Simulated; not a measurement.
A 32-atom cell of (Ga,In)P started in the zinc blende structure, site fractions Ga 0.500, In 0.500, short-range order -0.04 in the first shell of the mixed sites (0 is random, a negative value favours unlike neighbours), space group P1 at the end. The mixed sublattice has 16 sites.

The mixing enthalpy is taken against the end members in the zinc blende type, relaxed in the same cell and mesh.

Level of theory: PBE (plane waves to 420 eV, PAW). Spin–orbit coupling is left out; PBE gaps are too small against experiment. Its k-point mesh 3×3×3, Fermi–Dirac width 0.01 eV.

| cell | energy at zero smearing (eV) |
|---|---|
| GaP | -72632.950 |
| InP | -101664.125 |
| GaInP2 | -87147.925 |

Question: Work out the mixing enthalpy per mixed site and the interaction parameter Ω of a regular solution.

Answer: With x = 8/16 of the second end member, ΔH = [-87147.925 − 8/16 × (-72632.950) − 8/16 × (-101664.125)] / 16 = 38 meV against the separate end members. Ω = ΔH / x(1 − x) = 153 meV, which puts the top of the miscibility gap of this model at Ω / 2k = 890 K.
